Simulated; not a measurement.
Structures of equal composition on the (100) surface of rock-salt TiC: Nb on all Ti sites of the second plane; Nb on all Ti sites of the top plane. The slabs share one bottom face, and each structure is named by its start. These are constructed structures in small cells; real faces may alloy, dewet or reconstruct in larger ones, and not all known structures of the face are among them. Slabs of about 13 Å, Fermi-Dirac smearing of 0.1 eV. Bottom of the slabs: a bare face, its two planes held. Relaxed from the named starts with such symmetry as they have, on meshes of like density; energies extrapolated to zero smearing; spin only where a row says so; no spin-orbit coupling, no U. Brackets mark spin-polarised runs, whose order is one that fits the cell.

The numbers are results of PBE (plane waves to 420 eV, PAW), not measurements.

Order them by energy per 1x1 cell (lowest first) at the level PBE.

Nb on all Ti sites of the top plane (0.000 eV), Nb on all Ti sites of the second plane (0.267 eV)
